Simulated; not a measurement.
ZnCu2SnS4, pressure series

Take ZnCu$_{2}$SnS$_{4}$ (space group I-4, No. 82; a = 5.414 Å, c = 10.822 Å) as the base.

Cell and atoms are relaxed at each pressure.

Computed with plane-wave PAW DFT at the r2SCAN level (unnamed code 500 eV), no SOC.

Notes on the quantities. enthalpy: H = E + PV relative to the base's energy.

| variant | hole mass | electron mass | band gap | lattice parameter a | enthalpy |
|---|---|---|---|---|---|
| base | 0.12 mₑ along c, 0.81 mₑ across (at Γ) | – | 0.47 eV | 5.414 Å | – |
| pressure 0.3 GPa | 0.12 mₑ along c, 0.80 mₑ across (at Γ) | ? | 0.49 eV | 5.407 Å | +0.04 eV/atom |
| pressure 0.7 GPa | 0.13 mₑ along c, 0.79 mₑ across (at Γ) | 0.12 mₑ (at Γ) | 0.50 eV | 5.398 Å | +0.09 eV/atom |
| pressure 1.5 GPa | 0.13 mₑ along c, 0.78 mₑ across (at Γ) | 0.12 mₑ (at Γ) | 0.53 eV | ? | +0.18 eV/atom |
| pressure 3 GPa | 0.14 mₑ along c, 0.75 mₑ across (at Γ) | 0.13 mₑ (at Γ) | 0.58 eV | 5.349 Å | +0.36 eV/atom |
| pressure 5 GPa | ? | 0.13 mₑ (at Γ) | 0.65 eV | ? | +0.60 eV/atom |

Some entries are withheld; estimate them.


- pressure 0.3 GPa, electron mass: 0.11 mₑ (at Γ)
- pressure 1.5 GPa, lattice parameter a: 5.380 Å
- pressure 5 GPa, hole mass: 0.15 mₑ along c, 0.72 mₑ across (at Γ)
- pressure 5 GPa, lattice parameter a: 5.311 Å

Load acts through the strain it causes; cell and atoms are relaxed under it. Masses are band curvatures over ±0.01 Å⁻¹ around the edge. No phonon test of stability was made. No other phases were tried under pressure. All final runs are without spin polarisation.
